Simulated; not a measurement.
## Stackings of Sc-slab on hBN

Shifts are of the upper layer in fractions of its own cell; each row is held in its registry by symmetry or ends near it. The vacuum step is the top level less the bottom one. Sheets (the planes next to the gap being B/N below and Sc above; layers strained to one cell). The layers are also twisted against each other: by 19.1° in the parallel stacking shifted by (1/3,2/3), 199.1° in the antiparallel one and 40.9° in the parallel one without shift, so that this last one differs in twist as well as in shift. The spacing is the height from the topmost B or N atom to the lowest Sc atom; both layers buckle, so their mean planes lie further apart.

All values below come from PBE+D3(BJ) (plane waves to 420 eV, PAW). Spin–orbit coupling is left out. A dipole correction is on.

```json
[
 {"registry and contact": "antiparallel, shifted by (2/3,1/3), started at 3.1 Å", "space group": "P3", "spacing (Å)": "1.98", "energy over the lowest (meV/Å²)": "0.0", "vacuum step (eV)": "+0.37"},
 {"registry and contact": "antiparallel, shifted by (2/3,1/3), started at 2.1 Å", "space group": "P3", "spacing (Å)": "1.98", "energy over the lowest (meV/Å²)": "0.0", "vacuum step (eV)": "+0.38"},
 {"registry and contact": "parallel, no shift, started at 2.1 Å", "space group": "P3", "spacing (Å)": "1.85", "energy over the lowest (meV/Å²)": "7.9", "vacuum step (eV)": "+0.52"},
 {"registry and contact": "parallel, shifted by (1/3,2/3), started at 3.1 Å", "space group": "P3", "spacing (Å)": "1.81", "energy over the lowest (meV/Å²)": "6.9", "vacuum step (eV)": "+0.54"},
 {"registry and contact": "parallel, shifted by (1/3,2/3), started at 2.0 Å", "space group": "P3", "spacing (Å)": "1.82", "energy over the lowest (meV/Å²)": "6.9", "vacuum step (eV)": "+0.54"},
 {"registry and contact": "parallel, shifted by (2/3,1/3), started at 3.1 Å", "space group": "P3", "spacing (Å)": "1.93", "energy over the lowest (meV/Å²)": "0.0", "vacuum step (eV)": "+0.41"},
 {"registry and contact": "parallel, shifted by (2/3,1/3), started at 1.9 Å", "space group": "P3", "spacing (Å)": "1.93", "energy over the lowest (meV/Å²)": "0.0", "vacuum step (eV)": "+0.41"}
]
```
